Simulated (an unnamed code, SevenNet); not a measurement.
For α-quartz-type GeO2 (metastable phase), the machine-learned potential SevenNet-l3i5 (trained on PBE and PBE+U data) gives:

- lattice parameter a = 5.101 Å
- lattice parameter c = 5.754 Å
- bulk modulus B0 = 37.9 GPa

Q: What does r²SCAN+rVV10 (PAW; the unnamed code) give for the same quantities?

A: 
- lattice constant a: 4.924 Å (shrinks by 3.5 %)
- lattice parameter c: 5.649 Å (falls by 1.8 %)
- bulk modulus: 42.5 GPa (grows by 12 %)

For comparison: lattice constant a 4.987 Å (measured, temperature not stated, no zero-point or thermal correction; as tabulated in Saito and Ono (2011), arXiv:1008.4998); lattice parameter c 5.652 Å (measured, temperature not stated, no zero-point or thermal correction; as tabulated in Saito and Ono (2011), arXiv:1008.4998); bulk modulus 42 GPa (measured, room temperature, not corrected to a static lattice, from measured elastic constants; as tabulated in Sevik and Bulutay (2007), arXiv:cond-mat/0610176).

Changes are worked out from the printed values.

Unless a cell is named, each level is at its own relaxed cell (SevenNet-l3i5 14.41, r²SCAN+rVV10 13.18 Å³/atom).

The unnamed code's density-functional and Hartree–Fock values are scalar-relativistic unless marked +SOC, with PAW data made under PBE.
